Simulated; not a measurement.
Start from Pt in the fcc (Cu type) structure (space group Fm-3m, No. 225; a = 3.920 Å; relaxed with 0.1 eV smearing). Axes: x, y, z lie along the cube axes.

All numbers come from plane-wave PAW DFT at the PBEsol level (unnamed code 420 eV), without spin-orbit coupling.

For the base:

The shortest interatomic distance is 277.2 pm. The band gap is zero.

The change: a pure shear with ε_xy = ε_yx = 0.0171; the atoms relax in the strained cell.

Problem. Predict the new energy relative to the base.

Solution. The energy rises by 4.9 meV/atom.

Problem. What happens to the shortest interatomic distance?

Solution. The shortest interatomic distance falls by 4.74 pm (277.2 pm → 272.4 pm).

Problem. Predict the new stress.

Solution. The stress (xx, yy, zz, yz, xz, xy; compression positive) amounts to (0.7, 0.7, -0.4, 0.0, 0.0, -3.1) GPa.

Problem. Predict the new band gap.

Solution. The band gap is still zero.

No phonon test of stability was made. All final runs are without spin polarisation.
